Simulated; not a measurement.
A stack in vacuum: 2 layers of TiSe2, started at parallel, shifted by (2/3,1/3) (TiSe2 octahedral (1T); facing Se atop Se, which symmetry holds and which is mostly a maximum against sliding).

The numbers are results of PBE+D3(BJ) (plane waves to 420 eV, PAW), not measurements. Scalar-relativistic, without spin–orbit coupling; the runs are not spin-polarised. Its k-point mesh 15×15×1, Fermi–Dirac width 0.05 eV. A dipole correction is on.

Q: Predict its spacing and binding.

A: 
```
Property                                                               Result
-----------------------------------------------------------  ----------------
gap between facing atomic planes                                       3.43 Å
step of the vacuum level across the stack (top less bottom)           0.00 eV
interaction energy of the frozen layers                          -22.5 meV/Å²
interaction energy without the D3 term at this geometry           +3.4 meV/Å²
work functions of the lower and upper faces                  5.32 and 5.32 eV
```
